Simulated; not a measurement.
# Point defect In on the P site + P on the In site in zinc-blende InP

The numbers are results of PBE, PAW (plane waves to 420 eV), not measurements. Cell: 64 sites, 2×2×2; final energies on a 2×2×2 shifted mesh. Sites at the start: the P site; In 2.58 Å away. Charged cells carry a point-charge image correction with potential alignment at far atoms. Dielectric constants: PBE linear response of the host. Host gap at this level: 0.44 eV. These values are not converged in cell size to better than tenths of an eV. The semilocal functional narrows the gap, so deep levels can fall outside it. Spin–orbit coupling is left out, which matters for these heavy elements. Each state is the lowest found from its start.

Formation energies E_f are given with the Fermi level at the valence-band maximum. No atoms are exchanged, so E_f doesn't depend on chemical potentials.

The name describes the start; the neighbours show where the atoms ended.

Charges from +1 to −1 were run; one beyond them could lie lower near a band edge.

```
charge         moment (μB)  largest move off a lattice site (Å)  neighbours of the last In atom of the defect at the end (Å)  image correction with alignment (eV)  E_f, In-rich (eV)  E_f, P-rich (eV)  above the lowest spin state (eV)
------  ------------------  -----------------------------------  -----------------------------------------------------------  ------------------------------------  -----------------  ----------------  --------------------------------
+1†                    1.0                                 0.26                            P 2.59, In 2.76, In 2.77, In 2.80                                  0.09                  –                 –                              0.00
0†                     0.0                                 0.26                            P 2.56, In 2.71, In 2.71, In 2.71                                  0.00               2.95              2.95                              0.00
0†      not spin-polarised                                 0.26                            P 2.56, In 2.71, In 2.71, In 2.71                                  0.00               2.95              2.95                              0.00
−1†             fractional                                 0.29                            P 2.56, In 2.71, In 2.71, In 2.71                                  0.09                  –                 –                              0.00
```

† Not settled in this cell, so no level is given: charge +1: a level filled in part; charge 0: a level filled in part, level within 0.1 eV of a band edge or past it; charge −1: fractional moment, a level filled in part, level within 0.1 eV of a band edge or past it.

Starting moments that weren't kept: charge 0 began with 2 μB and ended with 0.0; charge −1 began with 1 μB and ended with 0.5.

Flagged in the runs: a strain field that reaches the edge of the cell.

All states together cost roughly 5 core-hours.
